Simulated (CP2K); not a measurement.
# Short convergence ladders for Sb₂Te₃ (R3m, 5 atoms in the cell)

```xyz
5
Lattice="10.4156 0.0000 0.0000 9.5497 4.1580 0.0000 9.5497 1.9888 3.6515" Properties=species:S:1:pos:R:3 pbc="T T T"
Sb    11.8251     2.4627     1.4630
Sb    17.7385     3.6942     2.1946
Te     0.0000     0.0000     0.0000
Te     6.2867     1.3093     0.7778
Te    23.2283     4.8376     2.8737
```

Base method: PBE, GPW, DZVP-MOLOPT-SR-GTH basis, GTH-PBE potentials (GTH_POTENTIALS) in CP2K.

Base settings: CUTOFF = 400 Ry; REL_CUTOFF = 40 Ry; SMEAR/METHOD = FERMI_DIRAC; ELECTRONIC_TEMPERATURE = 232.09 K; KPOINTS/SCHEME = MONKHORST-PACK 3 3 3; XC_FUNCTIONAL = PBE; Sb/BASIS_SET = DZVP-MOLOPT-SR-GTH; Sb/POTENTIAL = GTH-PBE-q5; Te/BASIS_SET = DZVP-MOLOPT-SR-GTH; Te/POTENTIAL = GTH-PBE-q6.

Core times come from one kind of shared machine, to one figure; runs under 30 s give none.

**The setting basis**

Level: DFT PBE, GPW, GTH-PBE potentials. The potential file changes with the basis family: GTH_POTENTIALS for the MOLOPT-SR-GTH sets, POTENTIAL_UZH for the MOLOPT-PBE-GTH sets.

Moved along: Sb/BASIS_SET, Te/BASIS_SET.

The second cell is the first with its lattice scaled by 0.98.

The mesh stays at the base's, so the ladder's end is converged at best in this setting alone.

The sets are ordered by size and need not be nested.

Only quantities that move along the ladder and can be compared are tabulated; the gap is left out on so coarse a mesh.

| basis (functions) | energy of the compressed cell less the first (meV/atom) | pressure (GPa) | largest difference of a force vector from the last step's (eV/Å) | core time / last (rough) |
|---|---|---|---|---|
| SZV-MOLOPT-SR-GTH (20) | 154.33 | 10.49 | 0.799 | 0.6 |
| DZVP-MOLOPT-PBE-GTH-q5; DZVP-MOLOPT-PBE-GTH-q6 (65) | 78.82 | 4.60 | 0.126 | 0.5 |
| DZVP-MOLOPT-SR-GTH (65) | 77.56 | 4.51 | 0.057 | 0.8 |
| TZVP-MOLOPT-PBE-GTH-q5; TZVP-MOLOPT-PBE-GTH-q6 (85) | 75.49 | 4.36 | 0.088 | 0.7 |
| TZVP-MOLOPT-SR-GTH (85) | 75.76 | 4.38 | 0.045 | 0.9 |
| TZV2P-MOLOPT-SR-GTH (110) | 74.72 | 4.30 | 0.033 | 1 |
| TZV2P-MOLOPT-PBE-GTH-q5; TZV2P-MOLOPT-PBE-GTH-q6 (145) | 69.22 | 3.86 | 0.000 | 1 |

Coarsest basis (functions) that holds the energy of the compressed cell less the first within 2 meV/atom: not settled: the last two steps still differ by 5.5 meV/atom, over half the tolerance, so the ladder does not show it.

Coarsest basis (functions) that holds the forces within 0.02 eV/Å: not settled: the last two steps still differ by 0.033 eV/Å, over half the tolerance, so the ladder does not show it.

State of the pressure at the end of the ladder: still drifting one way, by 0.52 GPa over the last two steps, so the last step is no safe reference.

Two neighbours can agree and both be off: TZVP-MOLOPT-PBE-GTH-q5; TZVP-MOLOPT-PBE-GTH-q6 (85) and TZVP-MOLOPT-SR-GTH (85) differ by 0.27 meV/atom in the energy of the compressed cell less the first, yet lie about 6.5 meV/atom from the last step.

**The setting rel cutoff**

The second cell is the first with its lattice scaled by 0.98.

The mesh stays at the base's, so the ladder's end is converged at best in this setting alone.

Only quantities that move along the ladder and can be compared are tabulated; the gap is left out on so coarse a mesh.

| REL_CUTOFF | free energy less the last step's (meV/atom) | energy of the compressed cell less the first (meV/atom) | pressure (GPa) | largest difference of a force vector from the last step's (eV/Å) | core time / last (rough) |
|---|---|---|---|---|---|
| 20 Ry | -2.48 | 78.23 | 4.60 | 0.012 | 0.3 |
| 30 Ry | -0.20 | 77.61 | 4.52 | 0.001 | 0.5 |
| 40 Ry | 0.00 | 77.56 | 4.51 | 0.000 | 0.5 |
| 50 Ry | 0.00 | 77.56 | 4.51 | 0.000 | 0.9 |
| 60 Ry | 0.00 | 77.56 | 4.51 | 0.000 | 1 |
| 100 Ry | 0.00 | 77.56 | 4.51 | 0.000 | 1 |

Coarsest REL_CUTOFF that holds the energy of the compressed cell less the first within 0.2 meV/atom of the last step, with all finer ones: 30 Ry; the step before is off by 0.67 meV/atom.

Coarsest REL_CUTOFF that holds the forces within 0.005 eV/Å of the last step, with all finer ones: 30 Ry; the step before is off by 0.012 eV/Å.

Coarsest REL_CUTOFF that holds the free energy within 0.5 meV/atom of the last step, with all finer ones: 30 Ry; the step before is off by 2.5 meV/atom.

The energy difference between the two cells stays within 1 meV/atom of the last step's from 20 Ry on, the total only from 30 Ry on: much of the error is common to both cells and cancels.

On the base run: the starting cell has typed, rounded lattice constants, without a prior relaxation at this level. Its lattice was rescaled by up to half a per cent. One atom was moved a little off its site on purpose. Values carry the incompleteness of an atom-centred basis. In the base run, with a pressure of about 5 GPa the cell is away from its equilibrium volume at this level.

Left out of this page: 1 run of the series unsound by tests on forces, stress, charge or solver warnings.
